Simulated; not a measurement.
## Carrier properties of AlP under load (space group I-4m2)

Given:

```xyz
2
Lattice="0.0000 2.7200 2.7581 2.7200 0.0000 2.7581 2.7200 2.7200 0.0000" Properties=species:S:1:pos:R:3 pbc="T T T"
Al     0.0000     0.0000     0.0000
P      4.0800     4.0800     4.1372
```

Calculation: r2SCAN with spin-orbit coupling, rigid bands (plane waves, PAW). Condition of this run: biaxial stress xx = yy = 1 GPa (compression positive) (the target of the relaxation). How the cell was made: cell and atoms relaxed with r2SCAN, then loaded as said.

| Property | Result |
|---|---|
| band gap | 1.85 eV |
| electron conductivity mass (300 K, dilute) | 0.39 (x), 0.39 (y), 0.27 (z) mₑ |
| hole conductivity mass (300 K, dilute) | 0.61 (x), 0.61 (y), 0.73 (z) mₑ |
| effective density of states N_c (300 K) | 1.2e19 cm⁻³ |
| effective density of states N_v (300 K) | 3.3e19 cm⁻³ |
| density-of-states mass, electrons | 0.61 mₑ |
| density-of-states mass, holes | 1.20 mₑ |
| Seebeck coefficient, n-type 1e19 cm⁻³, 300 K | -242 μV/K |
| best n-type power factor at 300 K for τ = 10 fs (best axis; densities from 1e16 to 1e21 cm⁻³ tried, whether or not they can be reached) | 7.2 μW/(cm·K²) at 3e19 cm⁻³ |
| Seebeck coefficient, p-type 1e19 cm⁻³, 300 K | 373 μV/K |
| best p-type power factor at 300 K for τ = 10 fs (best axis; densities from 1e16 to 1e21 cm⁻³ tried, whether or not they can be reached) | 20 μW/(cm·K²) at 3e20 cm⁻³ |

Rigid bands; masses and Seebeck coefficients take one relaxation time τ for all states and one kind of carrier; polarons and phonon drag are left out.
